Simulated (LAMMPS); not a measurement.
Impacts with the tilt varied (azimuth 22°, or 0° at normal incidence); first case: 40 independent impacts of a 100 eV C atom on a fresh (001) slab of Si (diamond structure) at 300 K, 0° from the normal (azimuth 0°), each followed for 4.8 ps in a slab 32 Å deep.

Computed with classical MD, pair style tersoff/zbl, file SiC.tersoff.zbl; code LAMMPS.

```json
[
 {"tilt (°)": "0", "sputter yield": "0.12 ± 0.05 atoms/ion", "vacant sites below 4 Å": "1.2 ± 0.1", "mean depth of stopped ions": "5.5 ± 0.9 Å", "reflected": "3 of 40"},
 {"tilt (°)": "7", "sputter yield": "0.03 ± 0.02 atoms/ion", "vacant sites below 4 Å": "1.1 ± 0.1", "mean depth of stopped ions": "6 ± 1 Å", "reflected": "9 of 40"},
 {"tilt (°)": "45", "sputter yield": "0.25 ± 0.07 atoms/ion", "vacant sites below 4 Å": "0.9 ± 0.1", "mean depth of stopped ions": "9 ± 1 Å", "reflected": "1 of 40"},
 {"tilt (°)": "65", "sputter yield": "0.7 ± 0.1 atoms/ion", "vacant sites below 4 Å": "0.45 ± 0.09", "mean depth of stopped ions": "7 ± 1 Å", "reflected": "20 of 40"}
]
```

Caution: no electronic stopping, which lengthens ranges.

Caution (3 of the 4 rows): some ions came near the held bottom, so the tail is cut.

Caution: depths under zero lie above the old surface, the extra atoms can include the ion, and sites are counted after a short relaxation.

Caution: the (001) face starts bulk-cut, without dimer rows.

Uncertainties are statistical and leave out the potential's own error.
